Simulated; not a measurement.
```yaml
crystal:
  lattice:
    - [6.26040, 0.00000, 0.00000]
    - [-3.13020, 5.42167, 0.00000]
    - [0.00000, 0.00000, 30.23300]
  atoms:
    - { symbol: Al, position: [0.16604, 0.33396, 0.99962] }
    - { symbol: Al, position: [0.16604, 0.83209, 0.99962] }
    - { symbol: Al, position: [0.66791, 0.33396, 0.99962] }
    - { symbol: Al, position: [0.66667, 0.83333, 0.99930] }
    - { symbol: N, position: [0.16633, 0.33367, 0.06289] }
    - { symbol: N, position: [0.16633, 0.83267, 0.06289] }
    - { symbol: N, position: [0.66733, 0.33367, 0.06289] }
    - { symbol: N, position: [0.66667, 0.83333, 0.06269] }
    - { symbol: Al, position: [0.33333, 0.16667, 0.08239] }
    - { symbol: Al, position: [0.33347, 0.66674, 0.08263] }
    - { symbol: Al, position: [0.83326, 0.16653, 0.08263] }
    - { symbol: Al, position: [0.83326, 0.66674, 0.08263] }
    - { symbol: N, position: [0.33333, 0.16667, 0.14575] }
    - { symbol: N, position: [0.33347, 0.66674, 0.14589] }
    - { symbol: N, position: [0.83326, 0.16653, 0.14589] }
    - { symbol: N, position: [0.83326, 0.66674, 0.14589] }
    - { symbol: Al, position: [0.16673, 0.33327, 0.16556] }
    - { symbol: Al, position: [0.16673, 0.83346, 0.16556] }
    - { symbol: Al, position: [0.66654, 0.33327, 0.16556] }
    - { symbol: Al, position: [0.66667, 0.83333, 0.16565] }
    - { symbol: N, position: [0.16669, 0.33331, 0.22885] }
    - { symbol: N, position: [0.16669, 0.83338, 0.22885] }
    - { symbol: N, position: [0.66662, 0.33331, 0.22885] }
    - { symbol: N, position: [0.66667, 0.83333, 0.22891] }
    - { symbol: Al, position: [0.33333, 0.16667, 0.24860] }
    - { symbol: Al, position: [0.33326, 0.66663, 0.24859] }
    - { symbol: Al, position: [0.83337, 0.16674, 0.24859] }
    - { symbol: Al, position: [0.83337, 0.66663, 0.24859] }
    - { symbol: N, position: [0.33333, 0.16667, 0.31188] }
    - { symbol: N, position: [0.33324, 0.66662, 0.31188] }
    - { symbol: N, position: [0.83338, 0.16676, 0.31188] }
    - { symbol: N, position: [0.83338, 0.66662, 0.31188] }
    - { symbol: Al, position: [0.16669, 0.33331, 0.33163] }
    - { symbol: Al, position: [0.16669, 0.83337, 0.33163] }
    - { symbol: Al, position: [0.66663, 0.33331, 0.33163] }
    - { symbol: Al, position: [0.66667, 0.83333, 0.33156] }
    - { symbol: N, position: [0.16671, 0.33329, 0.39493] }
    - { symbol: N, position: [0.16671, 0.83342, 0.39493] }
    - { symbol: N, position: [0.66658, 0.33329, 0.39493] }
    - { symbol: N, position: [0.66667, 0.83333, 0.39480] }
    - { symbol: Al, position: [0.33333, 0.16667, 0.41473] }
    - { symbol: Al, position: [0.33357, 0.66679, 0.41460] }
    - { symbol: Al, position: [0.83321, 0.16643, 0.41460] }
    - { symbol: Al, position: [0.83321, 0.66679, 0.41460] }
    - { symbol: N, position: [0.33333, 0.16667, 0.47809] }
    - { symbol: N, position: [0.33378, 0.66689, 0.47785] }
    - { symbol: N, position: [0.83311, 0.16622, 0.47785] }
    - { symbol: N, position: [0.83311, 0.66689, 0.47785] }
    - { symbol: Al, position: [0.16635, 0.33365, 0.49759] }
    - { symbol: Al, position: [0.16635, 0.83270, 0.49759] }
    - { symbol: Al, position: [0.66730, 0.33365, 0.49759] }
    - { symbol: Al, position: [0.66667, 0.83333, 0.49782] }
    - { symbol: N, position: [0.16299, 0.33701, 0.56078] }
    - { symbol: N, position: [0.16299, 0.82598, 0.56078] }
    - { symbol: N, position: [0.67402, 0.33701, 0.56078] }
    - { symbol: N, position: [0.66667, 0.83333, 0.56134] }
    - { symbol: Ga, position: [0.33333, 0.16667, 0.58166] }
    - { symbol: Al, position: [0.33372, 0.66686, 0.58130] }
    - { symbol: Al, position: [0.83314, 0.16628, 0.58130] }
    - { symbol: Al, position: [0.83314, 0.66686, 0.58130] }
    - { symbol: N, position: [0.33333, 0.16667, 0.64701] }
    - { symbol: N, position: [0.33369, 0.66684, 0.64470] }
    - { symbol: N, position: [0.83316, 0.16631, 0.64470] }
    - { symbol: N, position: [0.83316, 0.66684, 0.64470] }
    - { symbol: Al, position: [0.16570, 0.33430, 0.66499] }
    - { symbol: Al, position: [0.16570, 0.83140, 0.66499] }
    - { symbol: Al, position: [0.66860, 0.33430, 0.66499] }
    - { symbol: Al, position: [0.66667, 0.83333, 0.66480] }
    - { symbol: N, position: [0.16265, 0.33735, 0.72816] }
    - { symbol: N, position: [0.16265, 0.82530, 0.72816] }
    - { symbol: N, position: [0.67470, 0.33735, 0.72816] }
    - { symbol: N, position: [0.66667, 0.83333, 0.72846] }
    - { symbol: Ga, position: [0.33333, 0.16667, 0.74878] }
    - { symbol: Al, position: [0.33393, 0.66696, 0.74865] }
    - { symbol: Al, position: [0.83304, 0.16607, 0.74865] }
    - { symbol: Al, position: [0.83304, 0.66696, 0.74865] }
    - { symbol: N, position: [0.33333, 0.16667, 0.81422] }
    - { symbol: N, position: [0.33390, 0.66695, 0.81204] }
    - { symbol: N, position: [0.83305, 0.16610, 0.81204] }
    - { symbol: N, position: [0.83305, 0.66695, 0.81204] }
    - { symbol: Al, position: [0.16574, 0.33426, 0.83225] }
    - { symbol: Al, position: [0.16574, 0.83148, 0.83225] }
    - { symbol: Al, position: [0.66852, 0.33426, 0.83225] }
    - { symbol: Al, position: [0.66667, 0.83333, 0.83221] }
    - { symbol: N, position: [0.16263, 0.33737, 0.89542] }
    - { symbol: N, position: [0.16263, 0.82527, 0.89542] }
    - { symbol: N, position: [0.67473, 0.33737, 0.89542] }
    - { symbol: N, position: [0.66667, 0.83333, 0.89590] }
    - { symbol: Ga, position: [0.33333, 0.16667, 0.91598] }
    - { symbol: Al, position: [0.33363, 0.66681, 0.91597] }
    - { symbol: Al, position: [0.83319, 0.16637, 0.91597] }
    - { symbol: Al, position: [0.83319, 0.66681, 0.91597] }
    - { symbol: N, position: [0.33333, 0.16667, 0.98134] }
    - { symbol: N, position: [0.33340, 0.66670, 0.97940] }
    - { symbol: N, position: [0.83330, 0.16660, 0.97940] }
    - { symbol: N, position: [0.83330, 0.66670, 0.97940] }
```

Values marked by level come from PBE (plane waves to 420 eV, PAW); HSE06 (plane waves to 420 eV, PAW). Geometries and values that name no level are of the first. Scalar-relativistic, without spin–orbit coupling; PBE gaps are too small against experiment. Its k-point mesh 5×5×1, Fermi–Dirac width 0.01 eV. HSE06 ran on meshes of its own (9×9×4, 3×3×4); its edges and gaps are taken over the mesh and over extra points off it, mostly where PBE has its edges.

Question: This cell holds two materials in layers. Name them, and give its gap and band alignment.

Answer: A (0001) superlattice of 6 layers of AlN and 6 of Al0.875Ga0.125N (both in the wurtzite type), in-plane lattice that of AlN; the cell holds Al45N48Ga3 (the alloy is one fixed pattern in a 16-atom cell, repeated, and so ordered). Offsets are the edge of Al0.875Ga0.125N less that of AlN.
The PBE gap of the superlattice over the mesh and listed points off it is 3.85 eV and the slope of the mean potential energy in AlN is +1.1 MV/cm × e. The slope of the mean potential energy in Al0.875Ga0.125N is -1.1 MV/cm × e, the valence offset, Al0.875Ga0.125N less AlN (PBE) is 0.00 eV and the conduction offset, Al0.875Ga0.125N less AlN (PBE) is -0.29 eV. The valence offset, Al0.875Ga0.125N less AlN (HSE06 edges on the PBE line-up) comes out as +0.01 eV and the conduction offset, Al0.875Ga0.125N less AlN (HSE06 edges on the PBE line-up) is -0.28 eV.
